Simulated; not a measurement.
Migration barriers: C vacancy in 3C silicon carbide, neutral cell

Consider C vacancy in 3C silicon carbide, neutral cell. Computed with PBE, PAW (plane waves to 420 eV).

Cell of 216 host sites held at the relaxed PBE lattice; one k-point at (0.250, 0.250, 0.250); Fermi-Dirac width 0.01 eV, spin-restricted; finite-size errors left in. Energies are static. The charge state is imposed; whether it is stable for some Fermi level was not computed. Forms of the defect that were not tried may lie lower.

Barriers: single points on a 2×2×2 k-point mesh shifted by half a step at the bands' geometries.

| Route | Start site over the lowest site run (eV) | Hop (Å) | Forward barrier (eV) | Backward barrier (eV) | Neighbours at the start | Neighbours at the saddle | Saddle order | Forward, on the band's own sampling (eV) |
|---|---|---|---|---|---|---|---|---|
| a nearby C atom hops onto the vacant site | 0.00 | 3.21 | 3.66 | 3.66 | 2 Si at 1.88, 2 Si at 1.89 Å | Si at 1.82, 2 Si at 2.10, 2 Si at 2.23 Å | not checked, on a symmetry element | 3.64 |

Paths come from CI-NEB runs.  A band can be held on a symmetry element, so unchecked saddle points there may be too high.
